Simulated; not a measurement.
We consider K₃AuO (Pm-3m, No. 221, 5 atoms in the cell; start mp-9200), described by PBEsol (plane waves, PAW).

Run with plane-wave cutoff 500 eV, 8×8×8 k mesh, Fermi–Dirac smearing 0.05 eV, scalar-relativistic PAW data made under PBE.

Cell (relaxed at this level):

```cif
data_AuK3O
_chemical_formula_sum 'K3 Au1 O1'
_space_group_name_H-M_alt 'P 1'
_space_group_IT_number 1
_cell_length_a 5.19803
_cell_length_b 5.19803
_cell_length_c 5.19803
_cell_angle_alpha 90.000
_cell_angle_beta 90.000
_cell_angle_gamma 90.000
loop_
_space_group_symop_operation_xyz
  'x, y, z'
loop_
_atom_site_label
_atom_site_type_symbol
_atom_site_fract_x
_atom_site_fract_y
_atom_site_fract_z
_atom_site_occupancy
K1 K 0.00000 0.50000 0.50000 1
K2 K 0.50000 0.00000 0.50000 1
K3 K 0.50000 0.50000 0.00000 1
Au1 Au 0.00000 0.00000 0.00000 1
O1 O 0.50000 0.50000 0.50000 1
```

Question: Predict the band gap.

Answer: 
- band gap = 0.48 eV (on the SCF k mesh)

Note: the relaxation could not lower the start's symmetry, so the cell can be a saddle point above a distorted one.

Spin–orbit coupling is not included.

Computed values are for the static lattice.

Computing time: very roughly 40 core-seconds.

A start named mp-… is a Materials Project structure, which need not be a measured phase.
